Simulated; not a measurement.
Structure of amorphous carbon (C96) (periodic cell): The frame is taken from the quench, at a set temperature of 300 K (mean kinetic temperature of the stretch 490 K), run with the CHGNet potential and a short-range wall. The volume is set by the preparation, not predicted. It is a model cell: composition and starting density were chosen by hand, and all elements were melted together. Levels lie close to the Fermi energy in this frame, and no moments were tried. The stretch lasted under a few ps.

```
C
1.0
   10.03983     0.00000     0.00000
    0.00000    10.03983     0.00000
    0.00000     0.00000    10.03983
C
96
Direct
  0.43630   0.96835   0.08377
  0.74787   0.87725   0.05924
  0.67637   0.89431   0.55073
  0.37712   0.67602   0.60018
  0.49913   0.75620   0.81492
  0.32262   0.64205   0.23358
  0.06341   0.88801   0.72892
  0.65175   0.27825   0.87480
  0.78954   0.49869   0.84400
  0.95246   0.43543   0.04075
  0.25707   0.75107   0.57974
  0.40844   0.89621   0.19392
  0.99593   0.94013   0.83521
  0.73862   0.82845   0.20416
  0.49985   0.80534   0.26317
  0.47146   0.26447   0.03039
  0.61823   0.39561   0.45390
  0.92356   0.19309   0.07503
  0.79609   0.30245   0.23377
  0.89967   0.63321   0.18465
  0.68715   0.04902   0.71960
  0.11825   0.15099   0.34421
  0.39681   0.75450   0.72836
  0.84761   0.66013   0.50957
  0.20047   0.93763   0.73567
  0.38988   0.09951   0.59215
  0.12713   0.53667   0.16814
  0.64074   0.18223   0.76537
  0.84197   0.95364   0.99757
  0.98074   0.33348   0.55972
  0.53105   0.11694   0.56949
  0.67869   0.42253   0.81176
  0.91584   0.31647   0.98568
  0.48329   0.57158   0.38638
  0.89762   0.43431   0.77159
  0.54320   0.45230   0.34555
  0.62744   0.84991   0.29793
  0.27487   0.88331   0.25323
  0.54135   0.85321   0.90993
  0.20006   0.34439   0.04960
  0.04602   0.25331   0.78534
  0.28222   0.83709   0.69586
  0.90579   0.22174   0.21118
  0.44606   0.67637   0.29884
  0.82771   0.36632   0.35643
  0.81302   0.72188   0.25646
  0.62221   0.01784   0.60335
  0.64841   0.80244   0.98321
  0.01159   0.23202   0.33218
  0.58549   0.51826   0.75503
  0.88416   0.76555   0.60904
  0.12489   0.76921   0.52662
  0.52593   0.48881   0.62966
  0.16505   0.14622   0.62245
  0.10287   0.72857   0.28268
  0.04025   0.04380   0.91612
  0.13282   0.15653   0.86484
  0.21226   0.08540   0.74614
  0.79202   0.73064   0.39995
  0.31178   0.40607   0.13813
  0.90979   0.43323   0.62570
  0.55414   0.36257   0.58365
  0.94991   0.33103   0.84432
  0.94548   0.31012   0.42795
  0.44129   0.34732   0.13386
  0.67339   0.31277   0.15679
  0.85634   0.92076   0.85733
  0.87087   0.55937   0.06061
  0.41155   0.08368   0.86837
  0.23230   0.75126   0.22514
  0.83778   0.52374   0.53368
  0.61592   0.25874   0.01491
  0.10938   0.82435   0.39588
  0.78446   0.85900   0.63870
  0.59257   0.64171   0.82552
  0.36206   0.09906   0.74442
  0.08811   0.43391   0.07962
  0.75644   0.44067   0.44856
  0.68373   0.82410   0.42977
  0.67731   0.67629   0.93088
  0.03178   0.63229   0.21373
  0.26046   0.52146   0.20128
  0.01981   0.80515   0.62930
  0.78597   0.58302   0.95491
  0.27388   0.12024   0.52517
  0.57592   0.23398   0.64516
  0.36901   0.19861   0.94759
  0.77723   0.94035   0.75909
  0.47203   0.97994   0.95429
  0.55911   0.38571   0.21359
  0.20331   0.93435   0.35092
  0.46659   0.58941   0.53694
  0.23002   0.23482   0.96305
  0.06812   0.24658   0.64660
  0.94105   0.06065   0.02140
  0.21374   0.07519   0.39797
```

All values below come from PBE, scalar-relativistic without spin-orbit coupling (plane waves to 420 eV, PAW). Sampling: one k-point at (1/4, 1/4, 1/4); Fermi-Dirac width 0.05 eV; no spin polarisation. One k-point is coarse where levels lie close to the Fermi energy, as here: forces can move by some tenths of an eV/Å on a denser mesh.

Task: What static pressure (without the ions' kinetic part) does the frame have on this sampling and cutoff?

Result: 18.0 kbar

Task: What forces act on the atoms?

Result: 
```csv
atom,Fx,Fy,Fz
C1,0.15,-0.54,0.77
C2,-0.84,-0.79,2.63
C3,0.09,-0.64,0.46
C4,1.07,0.81,0.48
C5,1.07,-1.30,0.21
C6,-0.55,1.82,-0.08
C7,2.14,1.60,0.05
C8,1.53,-0.68,-2.01
C9,1.95,-1.44,0.17
C10,1.44,3.99,2.32
C11,-2.99,0.90,0.51
C12,-0.07,1.51,-1.05
C13,-0.90,-0.94,-1.07
C14,-0.69,0.35,-1.99
C15,-1.72,-0.77,0.97
C16,-0.17,-2.54,-2.03
C17,0.10,0.01,1.09
C18,0.57,0.63,-2.48
C19,-0.13,-0.26,0.38
C20,-1.04,-0.08,-2.09
C21,0.33,0.69,4.31
C22,0.28,-0.35,-0.05
C23,0.23,0.39,-1.83
C24,0.03,-0.72,1.13
C25,-1.81,-1.08,-0.35
C26,1.02,-0.09,2.75
C27,-1.88,-1.57,-1.61
C28,0.33,0.73,0.53
C29,-1.15,0.76,0.59
C30,1.28,-1.31,1.78
C31,0.69,0.54,-0.70
C32,-2.06,-0.36,0.85
C33,0.00,-5.28,-0.98
C34,0.33,-0.70,2.81
C35,-0.49,0.52,-1.77
C36,0.70,-0.75,-1.75
C37,1.99,0.29,1.02
C38,2.18,-1.23,-2.24
C39,-1.60,1.89,0.89
C40,1.47,0.70,1.28
C41,0.47,-1.42,0.33
C42,1.26,-0.98,0.28
C43,1.48,1.24,0.42
C44,-0.84,1.50,-1.92
C45,0.76,-0.12,2.17
C46,-0.21,1.27,0.94
C47,0.07,-2.50,-2.18
C48,0.34,0.50,-0.92
C49,-1.74,-2.26,-2.89
C50,-0.36,0.02,1.36
C51,1.00,0.08,-0.35
C52,-0.46,0.11,1.49
C53,-0.26,1.54,0.90
C54,0.86,0.73,-0.90
C55,0.93,2.80,1.19
C56,-1.48,2.27,2.57
C57,0.35,-0.75,-0.04
C58,0.44,1.27,2.34
C59,-1.14,-0.19,-0.75
C60,-0.56,-2.48,-1.54
C61,-0.42,1.54,2.44
C62,0.63,-1.06,-1.00
C63,0.98,-2.17,0.87
C64,-0.24,0.48,-2.48
C65,-1.14,3.32,1.86
C66,-2.08,1.27,-0.59
C67,3.99,0.46,5.29
C68,1.27,-0.64,1.05
C69,2.35,-0.07,3.46
C70,0.24,-0.56,1.21
C71,0.09,0.83,1.31
C72,0.92,1.12,1.42
C73,-0.52,-1.04,-3.00
C74,-0.31,0.13,0.70
C75,-1.95,1.62,-0.58
C76,-0.82,-0.25,-4.60
C77,-0.93,-0.02,0.37
C78,-1.93,-1.13,-1.48
C79,0.46,-0.24,-1.99
C80,0.99,-2.15,0.74
C81,2.35,-1.81,1.70
C82,0.88,-0.07,-0.27
C83,0.47,-2.19,-1.62
C84,-1.36,1.84,0.19
C85,-2.91,0.00,-0.36
C86,-0.19,1.00,-1.27
C87,-0.52,1.09,1.82
C88,-4.00,1.42,-6.09
C89,0.05,-0.95,-1.89
C90,0.00,-0.87,-0.40
C91,-1.05,1.20,1.84
C92,-0.03,-0.77,-1.13
C93,0.39,0.15,-0.44
C94,-0.83,-0.03,-1.63
C95,2.07,0.31,-1.73
C96,-0.67,0.90,-0.12
```
(forces in eV/Å)
